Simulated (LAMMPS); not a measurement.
Size series of Si (diamond structure), shape film, axis or normal [111]: energies at 0 K of the shapes as cut and relaxed, without annealing.

All values are model results, not measurements: classical MD, pair style sw, file Si.sw (LAMMPS).

| atoms | energy above bulk |
|---|---|
| 384 | 0.361 eV/atom |
| 768 | 0.181 eV/atom |
| 1152 | 0.120 eV/atom |
